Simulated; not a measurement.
Start from Ti in the hcp (Mg type) structure (space group P6_3/mmc, No. 194; relaxed with 0.1 eV smearing).

```xyz
2
Lattice="2.9398 0.0000 0.0000 -1.4699 2.5459 0.0000 0.0000 0.0000 4.6540" Properties=species:S:1:pos:R:3 pbc="T T T"
Ti     0.0000     1.6973     3.4905
Ti     1.4699     0.8486     1.1635
```

Method: Kohn–Sham DFT with the PBE functional, run with PAW and 420 eV plane waves, spin-orbit coupling left out.

Before the change:

| Quantity | Value |
|---|---|
| Pressure | 0.0 GPa |
| Band gap | zero |

Modification: an isotropic linear strain of +0.77 %; the atoms relax in the strained cell.

Q: What does the calculation give for the energy relative to the base after the change?

A: The energy goes up by 3.2 meV/atom.

Q: Predict the new pressure.

A: The pressure goes from zero to -2.5 GPa.

Q: How does this affect the band gap?

A: The band gap stays zero.

No symmetry-breaking start was tried, so stability is untested. Run without spin polarisation: Ti.
